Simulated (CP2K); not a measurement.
A zone-centre phonon calculation of Hf (P6_3/mmc, 2 atoms in the cell) with CP2K.

Level of theory: PBE, GPW, DZVP-MOLOPT-SR-GTH basis, GTH-PBE potentials (GTH_POTENTIALS) run with CP2K.

```yaml
crystal:
  lattice:
    - [3.20595, 0.00000, 0.00000]
    - [-1.60298, 2.77643, 0.00000]
    - [0.00000, 0.00000, 5.07525]
  atoms:
    - { symbol: Hf, position: [0.33333, 0.66667, 0.25000] }
    - { symbol: Hf, position: [0.66667, 0.33333, 0.75000] }
```

Reference input (self-consistent single point, DFT PBE, GPW, DZVP-MOLOPT-SR-GTH basis, GTH-PBE potentials (GTH_POTENTIALS)): CUTOFF = 500 Ry; REL_CUTOFF = 50 Ry; SMEAR/METHOD = FERMI_DIRAC; ELECTRONIC_TEMPERATURE = 1160.45 K; KPOINTS/SCHEME = MONKHORST-PACK 6 6 3; GAMMA_CENTERED = T; XC_FUNCTIONAL = PBE; Hf/BASIS_SET = DZVP-MOLOPT-SR-GTH-q12; Hf/POTENTIAL = GTH-PBE-q12; METHOD = GPW; EPS_DEFAULT = 1e-10; NGRIDS = 5. This run's input differs from it in these lines:

```diff
@@ -2,3 +2,3 @@
   PROJECT bulk
-  RUN_TYPE ENERGY_FORCE
+  RUN_TYPE VIBRATIONAL_ANALYSIS
   PRINT_LEVEL LOW
@@ -7,3 +7,2 @@
   METHOD Quickstep
-  STRESS_TENSOR ANALYTICAL
   &DFT
@@ -14,2 +13,3 @@
       EPS_DEFAULT 1E-10
+      EXTRAPOLATION USE_GUESS
     &END QS
@@ -22,3 +22,3 @@
       SCF_GUESS ATOMIC
-      EPS_SCF 1E-7
+      EPS_SCF 1E-8
       MAX_SCF 100
@@ -36,3 +36,3 @@
         METHOD FERMI_DIRAC
-        ELECTRONIC_TEMPERATURE [K] 1160.45
+        ELECTRONIC_TEMPERATURE [K] 5802.26
       &END SMEAR
@@ -48,12 +48,2 @@
     &PRINT
-      &MO
-        EIGENVALUES T
-        OCCUPATION_NUMBERS T
-        NDIGITS 8
-        FILENAME mo
-        &EACH
-          QS_SCF 0
-        &END EACH
-        ADD_LAST NUMERIC
-      &END MO
       &MULLIKEN OFF
@@ -82,6 +72,13 @@
     &END FORCES
-    &STRESS_TENSOR ON
-    &END STRESS_TENSOR
   &END PRINT
 &END FORCE_EVAL
+&VIBRATIONAL_ANALYSIS
+  DX 0.01
+  FULLY_PERIODIC T
+  NPROC_REP 1
+  &PRINT
+    &PROGRAM_RUN_INFO ON
+    &END PROGRAM_RUN_INFO
+  &END PRINT
+&END VIBRATIONAL_ANALYSIS
```

Output, abridged:

```
 GLOBAL| Method name                                                        CP2K
 GLOBAL| Project name                                                       bulk
 GLOBAL| Run type                                           VIBRATIONAL_ANALYSIS

 TOTAL NUMBERS AND MAXIMUM NUMBERS

  Total number of            - Atomic kinds:                                   1
   [... lines left out ...]
                        eps_scf:                                        1.00E-08
                        eps_diis:                                       1.00E-01
                        eps_eigval:                                     1.00E-05
                        level_shift [a.u.]:                             0.000000
                        added MOs                                         5    0
                        Mixing method:                            BROYDEN_MIXING
                                                charge density mixing in g-space
                        Smear method:                                FERMI_DIRAC
                        Electronic temperature [K]:                       5802.3
                        Electronic temperature [a.u.]:                  1.84E-02
                        Accuracy threshold:                             1.00E-10
                        No outer SCF
Abort(1) on node 0 (rank 0 in comm 0): application called MPI_Abort(MPI_COMM_WORLD, 1) - process 0

 *******************************************************************************

 REPLICA| layout of the replica grid, number of groups                         1
 REPLICA| layout of the replica grid, size of each group                       1
 REPLICA| MPI process to grid (group,rank) correspondence:
  (   0 :    0,   0)

 VIB| Vibrational Analysis Info
 VIB| REPLICA Nr.    1- Energy and Forces for particle:    1  coordinate: X + DX
 VIB|                                     Total energy:         -98.514988912603
 VIB|    ATOM                            X                Y                Z
 VIB|      Hf                      0.000228449     -0.000002622      0.000000009
 VIB|      Hf                      0.000080170     -0.000002000     -0.000000006
 VIB| REPLICA Nr.    1- Energy and Forces for particle:    1  coordinate: Y + DY
 VIB|                                     Total energy:         -98.514988793940
 VIB|    ATOM                            X                Y                Z
 VIB|      Hf                     -0.000001025      0.000143224      0.000000008
 VIB|      Hf                      0.000001689      0.000078501     -0.000000006
```

The run failed: at one of the displacements the SCF cycle did not reach EPS_SCF = 1e-8 within 100 steps, though the energy had long settled, and CP2K stopped before giving any phonon frequencies. The forces printed for the first displacements are not usable for force constants either: those on the two atoms should cancel, but along the displacement they have the same sign.

The starting cell has typed, rounded lattice constants, without a prior relaxation at this level. Its lattice was rescaled by up to half a per cent. Values carry the incompleteness of an atom-centred basis.

Cost on one core of a shared machine: roughly 6 min.
